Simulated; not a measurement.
# AgCl: uniaxial strain ε_zz = +1.00 %

Take AgCl in the rock salt structure (space group Fm-3m, No. 225; a = 5.611 Å) as the base. Axes: x, y, z lie along the cube axes.

The change: the cell is stretched by 1.00 % along z with no lateral relaxation; the atoms relax in the strained cell.

The values are results of DFT with PBE, PAW potentials and a 420 eV plane-wave cutoff, no spin-orbit coupling, not measurements. k-mesh 10×10×10 (Γ-centred); smearing 0.05 eV (Fermi–Dirac).

* **Volume per atom**: 22.31 Å³ (base 22.09 Å³)
* **Space group**: I4/mmm (No. 139) (base Fm-3m (No. 225))
* **Shortest interatomic distance**: 2.806 Å (base 2.806 Å)
* **Energy relative to the base (free energy F)**: +0.3 meV/atom
* **Pressure (mean of the normal stresses, compression positive)**: -0.40 GPa (base 0.00 GPa)
* **Band gap**: 0.90 eV (base 0.92 eV)
* **Gap character**: indirect, N → Γ
* **Electron mass**: 0.27 mₑ (at Γ) (base 0.27 mₑ (at Γ))
* **Stress (xx, yy, zz, yz, xz, xy; compression positive)**: (-0.35, -0.35, -0.49, 0.00, 0.00, 0.00) GPa

Cost of the whole job for the changed cell (relaxation, final SCF and bands): roughly 19 core-seconds.

Masses are band curvatures over ±0.01 Å⁻¹ around the edge. No phonon test of stability was made. Labels are those of the standard path for the cell's own space group.
